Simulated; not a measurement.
**Hypothetical wurtzite GeSe, thickness series**

Consider GeSe in the wurtzite structure (space group P6_3mc, No. 186; a = 4.790 Å, c = 5.862 Å; a hypothetical phase, not in the database extracts checked). Axes: x lies along a and z along c of the hexagonal cell.

Free-standing slabs (4 atom(s) a layer) normal to the y axis with 15 Å of vacuum; in-plane cell held at bulk.

Level of theory: PBE, PAW, cutoff 420 eV, no spin-orbit coupling, earlier PAW set.

Notes on the quantities. layer's space group: with vacuum.

| change | smallest direct gap | band gap | change of the spacing d12 from its bulk value of 1.383 Å | layer's space group |
|---|---|---|---|---|
| base | 1.29 eV | 0.92 eV | – | – |
| 1 layer | 1.67 eV | 1.21 eV | – | Pmn2_1 (No. 31) |
| 2 layers | 1.45 eV | 0.40 eV | -7.3 % | Pmc2_1 (No. 26) |
| 3 layers | 1.42 eV | 0.47 eV | -6.9 % | Pmn2_1 (No. 31) |
| 4 layers | 1.32 eV | 0.46 eV | -6.8 % | Pmc2_1 (No. 26) |

Whether these cells are dynamically stable was not tested.
